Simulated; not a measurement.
For CsCl-type FeTi, PBE-D3(BJ) (plane waves, PAW) gives:

| Quantity | Result |
|---|---|
| lattice constant a | 2.919 Å |
| cohesive energy | 6.07 eV/atom |

### Question
What does r²SCAN+rVV10 (PAW) give for the same quantities?

### Answer

- lattice constant a: 2.931 Å (rises by 0.4 %)
- cohesive energy: 5.16 eV/atom (shrinks by 0.91 eV/atom)

Changes are worked out from the printed values.

Unless a cell is named, each level is at its own relaxed cell (PBE-D3(BJ) 12.44, r²SCAN+rVV10 12.59 Å³/atom).

The crystal itself was run without spin with PBE-D3(BJ), r²SCAN+rVV10; a magnetic state was not tried in these runs. The cohesive energies are taken against spin-polarised free atoms, with Ti in a quintet state (4 μB) at both levels; the real Ti atom's ground state is a triplet.

The program's density-functional and Hartree–Fock values are scalar-relativistic unless marked +SOC, with PAW data made under PBE.
